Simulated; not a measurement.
Start from ZnS in the zinc blende structure (space group F-43m, No. 216; a = 5.443 Å). Axes: x, y, z lie along the cube axes.

Computed with plane-wave PAW DFT at the PBE level (unnamed code 420 eV), spin-orbit coupling left out.

Now apply this change: biaxial strain +0.50 %, plane normal [001], relaxed out of plane (Cartesian); in-plane vectors clamped, the third vector and the atoms free.

### Question
How does this affect the hole mass?

### Answer
The hole mass amounts to 0.18 mₑ out of plane, 0.74 mₑ in plane (at Γ).

### Question
What happens to the out-of-plane strain?

### Answer
The out-of-plane strain comes out as -0.57 %.

The levels and masses belong to the bands next to the band gap. Effective masses come from finite differences of ±0.01 Å⁻¹. Stability against distortions was not tested.
